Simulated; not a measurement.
## BaTiO3: response to strain

Consider BaTiO3 in the cubic perovskite structure (space group Pm-3m, No. 221; a = 3.9699 Å).

Strains are applied to the cell and any free atomic positions relax.

Computed with PBEsol, no SOC.

Candidates:
(a) isotropic strain −2.40 %
(b) isotropic strain −1.80 %
(c) isotropic strain −1.20 %
(d) isotropic strain −3.00 %
(e) isotropic strain −0.60 %

Notes on the quantities. energy relative to the base: free energy F.

**Question.** Order them by energy relative to the base, highest first.

**Answer.** (d) isotropic strain −3.00 % (+63 meV/atom), (a) isotropic strain −2.40 % (+40 meV/atom), (b) isotropic strain −1.80 % (+22 meV/atom), (c) isotropic strain −1.20 % (+9.4 meV/atom), (e) isotropic strain −0.60 % (+2.3 meV/atom)

Stability against distortions was not tested. All final runs are without spin polarisation. Many cubic perovskites are stable only at high temperature; tilts and polar distortions were not tested. This is not the structure that BaTiO3 has at room temperature and ambient pressure.
